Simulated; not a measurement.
Consider BeS in the zinc blende structure (space group F-43m, No. 216; a = 4.876 Å). Axes: x, y, z lie along the cube axes.

One thing is altered: a pure shear with ε_yz = ε_zy = -0.0184, atoms relaxed at fixed cell.

Levels (PAW, earlier PAW set): PBE (420 eV, no spin-orbit coupling); PBE+SOC (420 eV, noncollinear with spin-orbit coupling).

The geometry is relaxed with PBE.

PBE lowest conduction level above the VBM at special points: X 2.97 eV; T 3.01 eV; Σ₀ 4.07 eV; F₂ 4.07 eV
PBE valence-band top at Γ: 0.00, -0.15, -0.26 eV
PBE pressure: 0.08 GPa
PBE width of the top valence band: 3.41 eV

With PBE+SOC at the same geometry, the lowest conduction level above the VBM at special points goes from X 2.97 eV; T 3.01 eV; Σ₀ 4.07 eV; F₂ 4.07 eV to X 2.96 eV; T 3.00 eV; Σ₀ 4.06 eV; F₂ 4.06 eV; the valence-band top at Γ (three highest Kramers pairs, from the VBM) goes from 0.00, -0.15, -0.26 eV to 0.00, -0.15, -0.29 eV; the pressure remains 0.08 GPa; the width of the top valence band remains 3.41 eV.

Single points use the geometry relaxed with PBE. Differences between runs with and without spin-orbit coupling are approximate. The levels and masses belong to the bands next to the band gap. The cells carry an imposed strain or load. Stability against distortions was not tested. k-point labels follow each cell's own Brillouin zone.
